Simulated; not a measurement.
Start from Ta in the bcc (W type) structure (space group Im-3m, No. 229; a = 3.320 Å; relaxed with 0.1 eV smearing). Axes: x, y, z lie along the cube axes.

Calculations: unnamed code, PBE, PAW, cutoff 420 eV, without spin-orbit coupling.

Before the change:

| Quantity | Value |
|---|---|
| Shortest interatomic distance | 287.6 pm |

One thing is altered: the cell is compressed by 2.50 % along z with no lateral relaxation, atoms relaxed at fixed cell.

Q: What does the calculation give for the shortest interatomic distance, stress and energy relative to the base after the change?

A: The shortest interatomic distance shrinks by 2.4 pm, from 287.6 pm to 285.2 pm; the stress (xx, yy, zz, yz, xz, xy; compression positive) comes out as (4.3, 4.3, 7.1, 0.0, 0.0, 0.0) GPa; the energy goes up by 9.9 meV/atom.

The cells carry an imposed strain or load. Stability against distortions was not tested. The final runs are not spin-polarised.
